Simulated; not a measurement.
This concerns the surface energy of the Ru(0001) slab, the mean of its two faces. Reaction: 14 Ru (hcp) → cell A.

Cell A: a slab of Ru (hcp, P6₃/mmc) cut along (0001), 14 atoms, hexagonal cell of 2.72 Å (6.4 Å²), symmetry P-3m1 within 0.02 Å, 27.8 Å thick under 16 Å of vacuum, in-plane vectors held at the crystal's; planes from bottom to top: Ru × 14; all atoms within 0.5 Å of the crystal's sites, in a cell too small to show a reconstruction; spin state with PBE: run without spin, k-point mesh 20×20×1.
```xyz
14
Lattice="2.7218 0.0000 0.0000 1.3609 2.3571 0.0000 0.0000 0.0000 44.0200" Properties=species:S:1:pos:R:3 pbc="T T T"
Ru     2.7218     1.5714     8.1276
Ru     0.0000     0.0000    10.1907
Ru     2.7218     1.5714    12.3419
Ru     0.0000     0.0000    14.4991
Ru     2.7218     1.5714    16.6448
Ru     0.0000     0.0000    18.7872
Ru     2.7218     1.5714    20.9361
Ru     0.0000     0.0000    23.0839
Ru     2.7218     1.5714    25.2328
Ru     0.0000     0.0000    27.3752
Ru     2.7218     1.5714    29.5209
Ru     0.0000     0.0000    31.6781
Ru     2.7218     1.5714    33.8293
Ru     0.0000     0.0000    35.8924
```

Reference: Ru (hcp, P6₃/mmc), 2 atoms in the cell, the relaxed perfect crystal repeated, atoms not moved again; spin state with PBE: run without spin, k-point mesh 20×20×11 on the run's own vectors.

All numbers come from an electronic-structure code, plane waves with PAW, its PAW set soft_1, cutoff 420 eV, 500 eV for r2SCAN. The structures are at rest with PBE, within the held lattices; other levels are single points on them. Neutral cells; Fermi-Dirac smearing of at most 0.10 eV in the solids, energies taken to zero width. The lattices are those relaxed with PBE, so at other levels the solids can be strained, which adds to the spread. A dispersion term (D3(BJ), or D4 for r2SCAN) was computed beside these levels and is taken off wherever the name lacks it. Space groups of crystals are read within 0.01 Å. Nuclei at rest; no vibrational terms. The structures are the rest points that the relaxations reached, not proven lowest. No correction for cell size.

Problem. What is the computed value (PBE)?

Solution. 2.64 J/m², for 14 Ru (hcp) → cell A.

Problem. How does the value move with the functional?

Solution. 
```csv
Method,value (J/m²),less PBE
PBE+D3(BJ),3.45,0.81
r2SCAN+D4,3.09,0.45
```

The levels shown span 0.81 J/m², from PBE (2.64) to PBE+D3(BJ) (3.45).
